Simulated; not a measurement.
Consider SnTe in the rock salt structure (space group Fm-3m, No. 225; a = 6.409 Å). Axes: x, y, z lie along the cube axes.

Structures relaxed with PBE, PAW, 420 eV (no spin-orbit coupling).

Base:

Simulated powder pattern, Cu Kα1, λ = 1.54056 Å (kinematic, ideal powder, no thermal factors, no anomalous dispersion; the 14 strongest lines at most, above 2 %, up to 2θ = 90°):

```
2θ (°)  I/Imax (%)    hkl
------  ----------  -----
27.82          100  (200)
39.74           76  (220)
49.21           27  (222)
57.47           13  (400)
65.02           35  (420)
72.14           26  (422)
85.66          8.2  (440)
```

After one change:

Simulated powder pattern, Cu Kα1, λ = 1.54056 Å (kinematic, ideal powder, no thermal factors, no anomalous dispersion; the 14 strongest lines at most, above 2 %, up to 2θ = 90°):

```csv
2θ (°),I/Imax (%)
27.40,100
27.84,48
39.13,38
39.46,75
48.70,40
56.54,13
57.52,6.1
63.95,18
64.18,17
64.86,17
71.13,26
71.78,12
84.10,4.1
84.93,8.1
```

### Question
Which change produced these results?
A) biaxial strain −0.50 %, plane normal [001], relaxed out of plane
B) biaxial strain −1.50 %, plane normal [001], relaxed out of plane
C) biaxial strain +1.00 %, plane normal [001], relaxed out of plane
D) biaxial strain +1.50 %, plane normal [001], relaxed out of plane

### Answer
D, biaxial strain +1.50 %, plane normal [001], relaxed out of plane. Its volume per atom is 33.88 Å³ against 32.91 Å³, and its space group is I4/mmm (No. 139).

No phonon test of stability was made. All final runs are without spin polarisation.
